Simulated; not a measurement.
Antifluorite K2O was calculated with LDA (plane waves, PAW).

The input as run:

Input:
```yaml
crystal:
  lattice:
    - [0.0, 3.0494170109, 3.0494170109]
    - [3.0494170109, 0.0, 3.0494170109]
    - [3.0494170109, 3.0494170109, 0.0]
  atoms:
    - { symbol: K, position: [0.25, 0.25, 0.25] }
    - { symbol: K, position: [0.75, 0.75, 0.75] }
    - { symbol: O, position: [0.0, 0.0, 0.0] }
basis:
  ecutwfc: 520
  ecutrho_ratio: 4
  xc_grid: 2
kpoints:
  mp_grid: { grid: [10, 10, 10] }
hamiltonian:
  xc: lda
  dispersion: none
  pseudopotentials: { kind: paw }
scf:
  occupations: { method: fermi_dirac, width: 0.01 }
  convergence: { dr2_threshold: 0.0000000003 }
output:
  forces: true
  stress: true
  eigenvalues: true
```

Problem. How many irreducible k-points, plane waves at Γ does the program set up, and what pressure does the run end with?

Solution. 47 irreducible k-points, 1471 plane waves at Γ; P = 1.70 GPa, so the cell is compressed and would expand at this level.

From the output:

```
Crystal: 3 atoms, lattice volume = 56.713 Å³
Basis set: ecut = 520 eV, 1471 PW (Γ), exchange–correlation on 72×72×72 points (8 copies of the dense FFT grid, shifted against one another)
Bands: 16, of which v1, the nominal top of the filled ones, is band 12 counted from 1 (11 counted from 0)
Symmetry: 48 space group operations
Space group: Fm-3m (ITA 225), of the structure as read, at distance tolerance 3.8e-5 Å
k-points: 47 of 1000
Functional: x = slater, c = lda
SCF iter   1: F=—  HF=-3548.748875 eV  |F-HF|=—  |Δ(HF+E_count)|=         —  Δρ=1.57e-2  dr2=1.48e-1
SCF iter   2: F=—  HF=-3548.760271 eV  |F-HF|=—  |Δ(HF+E_count)|=   1.14e-2  Δρ=1.97e-2  dr2=2.01e-1
  ...
SCF iter   7: F=—  HF=-3548.717880 eV  |F-HF|=—  |Δ(HF+E_count)|=   4.18e-7  Δρ=1.54e-6  dr2=1.28e-9
SCF iter   8: F=-3548.717880 eV  HF=-3548.717880 eV  |F-HF|=2.50e-11  |Δ(HF+E_count)|=  4.39e-10  Δρ=2.24e-7  dr2=3.58e-11
SCF 1 converged in 8 iterations: F = -3548.717880 eV  dr2 = 3.58e-11
SCF converged after 8 iterations
Free energy (F): -3548.717880 eV
Internal energy: -3548.717880 eV  (E = F + TS)
E sigma→0 (E₀):  -3548.717880 eV
Fermi energy:    6.940600 eV
--- Forces (eV/Å), atoms counted from 1 ---
  atom   1  K     -0.00000000     0.00000000    -0.00000000
  atom   2  K      0.00000000    -0.00000000     0.00000000
  atom   3  O     -0.00000000     0.00000000     0.00000000
--- Stress (GPa, compression-positive) ---
        1.700218      -0.000000       0.000000
        0.000000       1.700218       0.000000
        0.000000      -0.000000       1.700218
  P = ⅓ Tr σ = 1.7002 GPa (17.002 kbar)
```

The cell is one volume of an energy–volume scan, off the minimum.

The PAW data were made under PBE.

The result took roughly 3 core-seconds.

The program is a code for electronic structure.
